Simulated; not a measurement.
Reference: LiF (Fm-3m), r2SCAN, rigid bands (plane waves, PAW, scalar-relativistic); axes and stresses refer to this cell.

```
CELL_PARAMETERS angstrom
      0.00000     2.00394     2.00394
      2.00394     0.00000     2.00394
      2.00394     2.00394     0.00000
ATOMIC_POSITIONS crystal
  Li 0.00000 0.00000 0.00000
  F  0.50000 0.50000 0.50000
```

The hole conductivity mass comes out as 3.6 mₑ. The electron conductivity mass comes out as 0.89 mₑ. The Seebeck coefficient, p-type 1e19 cm⁻³ is 650 μV/K.

Change: biaxial stress in (001) of -1.2 GPa (compression positive). What happens to hole conductivity mass, electron conductivity mass, Seebeck coefficient, p-type 1e19 cm⁻³?

hole conductivity mass moves little, to 3.7 mₑ; electron conductivity mass moves little, to 0.88 mₑ; Seebeck coefficient, p-type 1e19 cm⁻³ moves little, to 646 μV/K.

Change: biaxial stress in (111) of 3.6 GPa (compression positive). What happens to hole conductivity mass, electron conductivity mass, Seebeck coefficient, p-type 1e19 cm⁻³?

hole conductivity mass decreases to 3.3 mₑ; electron conductivity mass moves little, to 0.91 mₑ; Seebeck coefficient, p-type 1e19 cm⁻³ drops to 606 μV/K.

Change: hydrostatic pressure of -3.6 GPa (compression positive). What happens to hole conductivity mass, electron conductivity mass, Seebeck coefficient, p-type 1e19 cm⁻³?

hole conductivity mass increases to 3.8 mₑ; electron conductivity mass decreases to 0.86 mₑ; Seebeck coefficient, p-type 1e19 cm⁻³ moves little, to 655 μV/K.

Change: hydrostatic pressure of 1.2 GPa (compression positive). What happens to hole conductivity mass, electron conductivity mass, Seebeck coefficient, p-type 1e19 cm⁻³?

hole conductivity mass moves little, to 3.6 mₑ; electron conductivity mass moves little, to 0.90 mₑ; Seebeck coefficient, p-type 1e19 cm⁻³ moves little, to 649 μV/K.

Change: hydrostatic pressure of 2.4 GPa (compression positive). What happens to hole conductivity mass, electron conductivity mass, Seebeck coefficient, p-type 1e19 cm⁻³?

hole conductivity mass shrinks to 3.5 mₑ; electron conductivity mass moves little, to 0.91 mₑ; Seebeck coefficient, p-type 1e19 cm⁻³ moves little, to 648 μV/K.

Change: uniaxial stress along [001] of 1.2 GPa (compression positive). What happens to hole conductivity mass, electron conductivity mass, Seebeck coefficient, p-type 1e19 cm⁻³?

hole conductivity mass moves little, to 3.6 mₑ; electron conductivity mass moves little, to 0.89 mₑ; Seebeck coefficient, p-type 1e19 cm⁻³ moves little, to 646 μV/K.

Masses are for dilute carriers at 300 K, harmonic means over directions unless an axis is named. Seebeck coefficients are for the stated density at 300 K, with one relaxation time for all states and whether or not that doping can be reached. Spin-orbit coupling is left out unless a row names it. Stresses and pressures are the targets of the relaxation.  The structure type is held under load, also where the real crystal would transform.
